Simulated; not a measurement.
Consider MoS2 (space group P6_3/mmc, No. 194; layered, stacked along the Cartesian z axis).

```yaml
crystal:
  lattice:
    - [3.10900, 0.00000, 0.00000]
    - [-1.55450, 2.69247, 0.00000]
    - [0.00000, 0.00000, 11.70898]
  atoms:
    - { symbol: Mo, position: [0.66667, 0.33333, 0.25000] }
    - { symbol: Mo, position: [0.33333, 0.66667, 0.75000] }
    - { symbol: S, position: [0.66667, 0.33333, 0.88351] }
    - { symbol: S, position: [0.33333, 0.66667, 0.38351] }
    - { symbol: S, position: [0.33333, 0.66667, 0.11649] }
    - { symbol: S, position: [0.66667, 0.33333, 0.61649] }
```

Method: PBEsol-D3(BJ), PAW, 420 eV (no spin-orbit coupling).

Strains are applied to the cell and any free atomic positions relax.

One change was made to it. Results:

```csv
quantity,base,after
smallest direct gap,1.79 eV,1.58 eV
"valence-band top at Γ (three highest levels, from the VBM)","0.00, -0.96, -1.60 eV","0.00, -0.83, -2.01 eV"
largest internal atomic displacement,–,0.057 Å
hole mass,"1.1 mₑ along c, 0.50 mₑ across (at Γ)","1.2 mₑ along c, 0.46 mₑ across (at Γ)"
```

Question: What was done to the base?
A. isotropic strain −1.80 %
B. isotropic strain −0.60 %
C. isotropic strain −2.40 %

Answer: C, isotropic strain −2.40 %. For comparison, the valence-band top at Γ in the other runs: isotropic strain −1.80 % gives 0.00, -0.86, -1.90 eV; isotropic strain −0.60 % gives 0.00, -0.93, -1.70 eV.

Masses are band curvatures over ±0.01 Å⁻¹ around the edge. No phonon test of stability was made.
